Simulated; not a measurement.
Consider a periodic stack without vacuum, hcp Mg (1 1 0) on polar orthorhombic HfO2 (0 1 0) (film strained to the substrate, faces as cut): substrate slab Hf8O20, film Mg12, surface cells [[0, -1], [1, 0]] and [[1, 0], [0, 1]], film strained by -4.5 and -1.5 %, faces O/O and Mg/Mg as cut (like faces can put a slab off its formula). Its start:

```xyz
40
Lattice="5.0982 -0.0024 0.1784 -0.0015 5.2927 0.1236 2.4896 1.4247 20.4794" Properties=species:S:1:pos:R:3 pbc="T T T"
Hf     1.3760     2.8503     4.6199
Hf     3.8874     5.8222     4.7393
Hf     3.9788     3.2508     1.9306
Hf     1.4165     5.6147     2.0566
O      0.7293     1.0177     3.6711
O      3.2873     2.3360     3.7169
O      3.2575     4.9832     2.9561
O      0.7235     3.7024     2.9518
O      3.0258     4.1671     0.2240
O      5.4064     4.5435     0.8821
O      5.2476     1.7942     1.2009
O      2.6926     1.7256     1.0630
Hf     1.2469     2.8149     9.5898
Hf     3.7865     5.6117     9.7469
Hf     3.8249     3.1128     7.0289
Hf     1.2746     5.4350     6.9974
O      5.7292     0.9531     8.8708
O      3.1813     2.2139     8.8158
O      3.1074     4.8598     8.0386
O      5.6628     3.6315     8.0931
O      2.5755     4.2365     5.6639
O      5.1133     4.3825     5.7804
O      5.1605     1.7253     6.1436
O      2.6196     1.5621     6.0484
O      2.4453     4.0911    10.6099
O      4.9956     4.2964    10.7013
O      5.4636     1.8978    11.4826
O      2.9138     1.1609    11.3947
Mg     3.7593     2.9975    11.5503
Mg     6.3077     5.3435    11.6987
Mg     3.4548     5.8986    13.3489
Mg     5.9998     2.3894    13.3455
Mg     3.3447     3.2137    14.8301
Mg     5.8934     5.0230    15.0389
Mg     3.3027     5.7823    16.6207
Mg     5.8389     2.3916    16.6465
Mg     3.2433     3.0770    17.9694
Mg     5.8958     5.1656    18.6900
Mg     3.9143     4.4124    20.5988
Mg     6.5684     2.0347    20.5843
```

The start was prepared with a machine-learned potential and then 11 earlier steps of this PBE relaxation, so it is already close to the minimum. The result is one local minimum, with the in-plane cell held and forces under 0.04 eV/Å; the film can end far from its bulk form.

Method: PBE (plane waves to 420 eV, PAW). Scalar-relativistic, without spin–orbit coupling; the runs are not spin-polarised; PBE gaps are too small against experiment. Its k-point mesh 5×5×1, Fermi–Dirac width 0.05 eV.

Predict the relaxed interface.


| Quantity | Value |
|---|---|
| period | 20.34 Å |
| gaps between the outermost planes at the two interfaces | 0.15 and -0.01 Å |
| Hf–Mg contacts across the interfaces within 1.22 times the sum of covalent radii | 19, mean 3.29 Å |
| Mg–O contacts across the interfaces within 1.22 times the sum of covalent radii | 19, mean 2.02 Å |
